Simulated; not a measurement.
**A computed series for GaSb: response to strain**

The reference is GaSb in the zinc blende structure (space group F-43m, No. 216; a = 6.111 Å). Axes: x, y, z lie along the cube axes.

Strains are applied to the cell and any free atomic positions relax; under biaxial strain the out-of-plane vector relaxes too.

Calculations: unnamed code, PBEsol, PAW, cutoff 420 eV, no spin-orbit coupling.

Candidates:
(a) biaxial strain +0.83 %, plane normal [111], relaxed out of plane
(b) biaxial strain −0.42 %, plane normal [111], relaxed out of plane
(c) biaxial strain +2.50 %, plane normal [111], relaxed out of plane

Notes on the quantities. energy relative to the base: free energy F.

Task: Order them by energy relative to the base, lowest first.

Result: (b) biaxial strain −0.42 %, plane normal [111], relaxed out of plane (+0.4 meV/atom), (a) biaxial strain +0.83 %, plane normal [111], relaxed out of plane (+1.4 meV/atom), (c) biaxial strain +2.50 %, plane normal [111], relaxed out of plane (+12 meV/atom)

Stability against distortions was not tested. All final runs are without spin polarisation.
